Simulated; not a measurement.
SiC under load (space group F-43m), r2SCAN with spin-orbit coupling, rigid bands. Condition of this run: hydrostatic pressure -2 GPa (the target of the relaxation). Band gap 1.72 eV, N_c = 1.44e19 cm⁻³ and N_v = 1.25e20 cm⁻³ at 300 K, conductivity masses of 0.297 mₑ (electrons) and 0.678 mₑ (holes). Take k_BT = 0.02585 eV.

### Question
Find the intrinsic carrier density and the intrinsic Fermi level.

### Answer
n_i = √(N_c N_v) exp(−E_g/2k_BT) = 4.24e19 × exp(−33.27) = 1.5e5 cm⁻³. The level lies (k_BT/2) ln(N_v/N_c) = 28 meV from mid-gap (positive towards the conduction band). Each 0.1 eV added to the gap lowers n_i by a factor of 6.9.

### Question
What thermal injection velocity √(2k_BT/πm) limits a ballistic channel?

### Answer
9.87e6 cm/s for electrons and 6.53e6 cm/s for holes, a ratio of √(m_h/m_e) = 1.51, for dilute carriers.

### Question
What built-in voltage has an abrupt junction with N_A = 1e16 and N_D = 1e18 cm⁻³, all dopants ionised?

### Answer
V_bi = E_g/e − (k_BT/e) ln(N_c N_v/(N_A N_D)) = 1.72 − 0.02585 × 12.10 = 1.41 V, for the computed gap.

Rigid bands with the computed gap; masses take one relaxation time for all states.
